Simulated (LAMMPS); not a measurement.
Atomistic model of a symmetric tilt boundary about [1-10] in Ge (diamond structure), boundary plane (112) of one grain on (-1-12) of the other.

Computed with classical force field (static), pair style tersoff, file SiCGe.tersoff (SiCGe.tersoff-Si(D)-Ge) (LAMMPS).

Starting crystal:

```cif
data_Ge8
_chemical_formula_sum 'Ge8'
_space_group_name_H-M_alt 'Fd-3m :1'
_space_group_IT_number 227
_space_group_name_Hall 'F 4d 2 3 -1d'
_cell_length_a 5.65675
_cell_length_b 5.65675
_cell_length_c 5.65675
_cell_angle_alpha 90.000
_cell_angle_beta 90.000
_cell_angle_gamma 90.000
loop_
_atom_site_label
_atom_site_type_symbol
_atom_site_symmetry_multiplicity
_atom_site_Wyckoff_symbol
_atom_site_fract_x
_atom_site_fract_y
_atom_site_fract_z
_atom_site_occupancy
Ge1 Ge 8 b 0.50000 0.50000 0.50000 1
```

Problem. Estimate the disorientation (full cubic symmetry), the share of sites within 7 Å that bind Si by over 0.05 eV for this model.

Solution. disorientation (full cubic symmetry): 60.00 °; share of sites within 7 Å that bind Si by over 0.05 eV: 9 %.
